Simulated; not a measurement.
Step 2 of the relaxation of Ti vacancy + Cu on the Ti site in rock-salt TiC, charge 0: positions (Å) and forces (eV/Å). Level of theory: PBE, PAW (plane waves to 420 eV). 4×4×4 shifted k-points, no spin polarisation. The relaxation began from host sites. No random moves were made, so the site's symmetry is held.

```
63
Lattice="8.6661 0.0000 0.0000 0.0000 8.6661 0.0000 0.0000 0.0000 8.6661" Properties=species:S:1:pos:R:3:forces:R:3 pbc="T T T"
Cu     0.0000     2.1640     2.1640    0.0000   -0.2686   -0.2686
Ti     2.1491     0.0081     2.1502   -0.1347    0.0649   -0.0845
Ti     2.1491     2.1502     0.0081   -0.1347   -0.0845    0.0649
C      0.0000    -0.0017     2.1965    0.0000   -0.1826    0.1776
C      0.0000     2.1965    -0.0017    0.0000    0.1776   -0.1826
C      2.1998     0.0029     0.0029    0.1293    0.0631    0.0631
C      2.1753     2.1662     2.1662    0.1020   -0.0671   -0.0671
Ti     0.0000     0.0125     4.3244    0.0000    0.0279    0.1157
Ti     0.0000     2.1471     6.5200    0.0000   -0.0483    0.1201
Ti     2.1531    -0.0031     6.5085   -0.0800    0.0160    0.0635
Ti     2.1610     2.1687     4.3330   -0.0499   -0.0345   -0.0229
C      0.0000    -0.0059     6.4440    0.0000   -0.0450   -0.1589
C      0.0000     2.1715     4.3552    0.0000    0.0417    0.1142
C      2.1616     0.0055     4.3269    0.0019    0.0419   -0.0108
C      2.1643     2.1623     6.5046   -0.0371   -0.0437    0.0142
Ti     0.0000     4.3244     0.0125    0.0000    0.1157    0.0279
Ti     0.0000     6.5200     2.1471    0.0000    0.1201   -0.0483
Ti     2.1610     4.3330     2.1687   -0.0499   -0.0229   -0.0345
Ti     2.1531     6.5085    -0.0031   -0.0800    0.0635    0.0160
C      0.0000     4.3552     2.1715    0.0000    0.1142    0.0417
C      0.0000     6.4440    -0.0059    0.0000   -0.1589   -0.0450
C      2.1616     4.3269     0.0055    0.0019   -0.0108    0.0419
C      2.1643     6.5046     2.1623   -0.0371    0.0142   -0.0437
Ti     0.0000     4.3323     4.3323    0.0000   -0.0282   -0.0282
Ti     0.0000     6.5105     6.5105    0.0000    0.1381    0.1381
Ti     2.1673     4.3319     6.5008   -0.0664   -0.0193    0.0305
Ti     2.1673     6.5008     4.3319   -0.0664    0.0305   -0.0193
C      0.0000     4.3265     6.5053    0.0000   -0.0329   -0.0651
C      0.0000     6.5053     4.3265    0.0000   -0.0651   -0.0329
C      2.1631     4.3316     4.3316   -0.0463   -0.0267   -0.0267
C      2.1641     6.4994     6.4994   -0.0527    0.0506    0.0506
Ti     4.3330    -0.0032    -0.0032    0.0000    0.0094    0.0094
Ti     4.3330     2.1674     2.1674    0.0000   -0.0171   -0.0171
Ti     6.5169     0.0081     2.1502    0.1347    0.0649   -0.0845
Ti     6.5169     2.1502     0.0081    0.1347   -0.0845    0.0649
C      4.3330     0.0009     2.1634    0.0000   -0.0323    0.0565
C      4.3330     2.1634     0.0009    0.0000    0.0565   -0.0323
C      6.4662     0.0029     0.0029   -0.1293    0.0631    0.0631
C      6.4908     2.1662     2.1662   -0.1020   -0.0671   -0.0671
Ti     4.3330    -0.0005     4.3307    0.0000    0.0162   -0.0188
Ti     4.3330     2.1656     6.5014    0.0000   -0.0428    0.0545
Ti     6.5130    -0.0031     6.5085    0.0800    0.0160    0.0635
Ti     6.5051     2.1687     4.3330    0.0499   -0.0345   -0.0229
C      4.3330    -0.0005     6.4986    0.0000   -0.0025   -0.0222
C      4.3330     2.1673     4.3333    0.0000   -0.0006   -0.0026
C      6.5045     0.0055     4.3269   -0.0019    0.0419   -0.0108
C      6.5017     2.1623     6.5046    0.0371   -0.0437    0.0142
Ti     4.3330     4.3307    -0.0005    0.0000   -0.0188    0.0162
Ti     4.3330     6.5014     2.1656    0.0000    0.0545   -0.0428
Ti     6.5051     4.3330     2.1687    0.0499   -0.0229   -0.0345
Ti     6.5130     6.5085    -0.0031    0.0800    0.0635    0.0160
C      4.3330     4.3333     2.1673    0.0000   -0.0026   -0.0006
C      4.3330     6.4986    -0.0005    0.0000   -0.0222   -0.0025
C      6.5045     4.3269     0.0055   -0.0019   -0.0108    0.0419
C      6.5017     6.5046     2.1623    0.0371    0.0142   -0.0437
Ti     4.3330     4.3338     4.3338    0.0000   -0.0314   -0.0314
Ti     4.3330     6.4988     6.4988    0.0000    0.0503    0.0503
Ti     6.4987     4.3319     6.5008    0.0664   -0.0193    0.0305
Ti     6.4987     6.5008     4.3319    0.0664    0.0305   -0.0193
C      4.3330     4.3312     6.4999    0.0000   -0.0161    0.0235
C      4.3330     6.4999     4.3312    0.0000    0.0235   -0.0161
C      6.5029     4.3316     4.3316    0.0463   -0.0267   -0.0267
C      6.5020     6.4994     6.4994    0.0527    0.0506    0.0506
```

The cell's energy here lies 0.044 eV above the relaxed end, reached after 6 steps.
